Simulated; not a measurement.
Starting structure for a constructed model of the (111) surface of fcc Rh, (√3x√3)R30° layer of C, one a cell, on the site that continues the host's stacking (bottom of the slab: a bare face, its two planes held).

```
CELL_PARAMETERS angstrom
      4.06233     2.34539     0.00000
     -4.06233     2.34539     0.00000
      0.00000     0.00000    29.00000
ATOMIC_POSITIONS crystal
  Rh 0.00000 0.66667 0.28029
  Rh 0.33333 0.33333 0.28029
  Rh 0.66667 0.00000 0.28029
  Rh 0.00000 0.33333 0.35654
  Rh 0.33333 0.00000 0.35654
  Rh 0.66667 0.66667 0.35654
  Rh 0.00000 0.00000 0.43279
  Rh 0.33333 0.66667 0.43279
  Rh 0.66667 0.33333 0.43279
  Rh 0.00000 0.66667 0.50904
  Rh 0.33333 0.33333 0.50904
  Rh 0.66667 0.00000 0.50904
  Rh 0.00000 0.33333 0.58529
  Rh 0.33333 0.00000 0.58529
  Rh 0.66667 0.66667 0.58529
  Rh 0.00000 0.00000 0.66154
  Rh 0.33333 0.66667 0.66154
  Rh 0.66667 0.33333 0.66154
  C  0.00000 0.66667 0.71971
```

Level of theory: PBE (plane waves to 420 eV, PAW).

Slab: 19 atoms, 12.7 Å thick at the start with caps and adatoms (thin: gaps and levels are the slab's own); k 9x9x1, smearing 0.1 eV, dipole-corrected; 6 atoms held, the rest relaxed; start symmetry kept, larger cells not searched; no spin, no spin-orbit, no U. Held atoms (counted from 1): 1, 2, 3, 4, 5, 6.

### Question
Which atoms move most when this structure relaxes, how far, and what energy is gained?

### Answer
the energy falls by 1.92 eV. It is one candidate, not shown to be the stable structure of the face. Moves over a fifth of the largest (Å, atoms counted from 1):

| atom | Δx | Δy | Δz |
|---|---|---|---|
| C19 | 0.00 | 0.00 | -0.59 |

Path of the relaxation:

| step | E − E_final (eV) | largest force component (eV/Å) |
|---|---|---|
| 1 | 1.921 | 4.720 |
| 2 | 0.710 | 3.722 |
| 3 | 0.281 | 2.508 |
| 4 | 0.082 | 1.156 |
| 5 | 0.016 | 0.257 |
| 6 | 0.000 | 0.013 |
| 7 | 0.000 | 0.013 |
